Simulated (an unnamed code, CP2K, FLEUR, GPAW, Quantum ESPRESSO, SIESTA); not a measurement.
Code comparison for a (001) slab of RuAl (cut from a parent of space group no. 221; 6 atoms in the cell)

Self-consistent single point.

```
AlRu
1.0
    2.99000     0.00000     0.00000
    0.00000     2.99000     0.00000
    0.00000     0.00000    21.47500
Al Ru
3 3
Direct
  0.49740   0.48972   0.32662
  0.50099   0.48673   0.46360
  0.47156   0.47903   0.60415
  0.02773   0.03209   0.39396
  0.00028   0.99873   0.53690
  0.00204   0.01370   0.67475
```

All programs got the same cell, k-point mesh and kind of occupations (in the unnamed code's words: kpoints.mp_grid.grid = 6 6 1; scf.occupations.method = fermi_dirac; scf.occupations.width = 0.0073 Ry); potentials, basis and cutoffs are each program's usual ones.

```json
[
 {"code": "FLEUR", "model": "PBE, all-electron FLAPW (FLEUR, film geometry), scalar-relativistic valence", "largest force (eV/Å)": "1.691", "k-points": "20", "cutoff": "Kmax 4 1/bohr"},
 {"code": "CP2K", "model": "PBE, GPW, DZVP-MOLOPT-PBE-GTH basis, GTH-PBE potentials (POTENTIAL_UZH)", "largest force (eV/Å)": "1.705", "k-points": "20", "cutoff": "grid 500 Ry"},
 {"code": "Quantum ESPRESSO", "model": "PBE, GBRV 1.5 ultrasoft (PBE) pseudopotentials", "largest force (eV/Å)": "1.695", "k-points": "20", "cutoff": "40 Ry"},
 {"code": "SIESTA", "model": "GGA PBE, numerical atomic orbitals DZP, PseudoDojo PBE standard norm-conserving potentials (rewritten from UPF to PSML)", "largest force (eV/Å)": "1.752", "k-points": "22", "cutoff": "grid 300 Ry"},
 {"code": "GPAW", "model": "PBE, GPAW PAW datasets PBE (gpaw-data 1.0.1)", "largest force (eV/Å)": "1.705", "k-points": "20", "cutoff": "550 eV"},
 {"code": "unnamed code", "model": "PBE, default PAW files", "largest force (eV/Å)": "1.696", "k-points": "20", "cutoff": "default"}
]
```

Size of the force on each atom (eV/Å): Sizes of forces hide their directions.

| code | Al1 | Al2 | Al3 | Ru4 | Ru5 | Ru6 |
|---|---|---|---|---|---|---|
| FLEUR | 1.114 | 0.888 | 1.014 | 1.691 | 0.592 | 0.634 |
| CP2K | 1.109 | 0.894 | 1.007 | 1.705 | 0.601 | 0.598 |
| Quantum ESPRESSO | 1.152 | 0.884 | 1.006 | 1.695 | 0.589 | 0.646 |
| SIESTA | 1.113 | 0.960 | 1.055 | 1.752 | 0.681 | 0.610 |
| GPAW | 1.112 | 0.895 | 1.022 | 1.705 | 0.604 | 0.619 |
| unnamed code | 1.161 | 0.879 | 0.995 | 1.696 | 0.585 | 0.640 |

The spread over the programs that give each value: largest force within 0.061 eV/Å.

The starting cell has typed, rounded lattice constants, without a prior relaxation at this level. The slab is cut from that crystal, and its faces are unrelaxed. Its atoms were displaced at random. On the unnamed code's run: Spin polarisation is off. The two faces of this cut differ, and no dipole correction was used. In the base run, forces exceed 1 eV/Å. Without a gap this mesh is coarse (it stands for a supercell whose shortest in-plane vector is 18 Å).

Task: Why do the programs differ, and what cannot be compared?

Result: Differences of this kind can come from the potentials, where these differ, and from what each basis and cutoff leave unconverged. The valence holds different numbers of electrons (FLEUR 51, CP2K 57, Quantum ESPRESSO 57, SIESTA 57, GPAW 57, the unnamed code 57). The zero of total energies and Fermi levels follows the potentials and each program's conventions, so they are not compared here. CP2K and SIESTA use small atom-centred bases, whose incompleteness enters pressures, forces and empty levels differently from a plane-wave cutoff. FLEUR treats all electrons, but the usual bases taken here (sphere radii, linearisation, local orbitals, empty states) were not tested for convergence, so the values are no reference for the others. The unnamed code's smearing width was typed in Ry to four decimals, so it matches the others to a few per cent. The programs reduce the same mesh by symmetry to different extents, which changes the work and not the result. In the force vectors, SIESTA (by 0.174) lies more than 0.08 eV/Å from the median of the plane-wave programs.

The shared mesh is coarse (it stands for a supercell whose shortest vector is 18 Å), so the values are not converged in it.

Left out of this page: ABINIT (stopped by limits of time or memory).

Keys are those of the unnamed code.
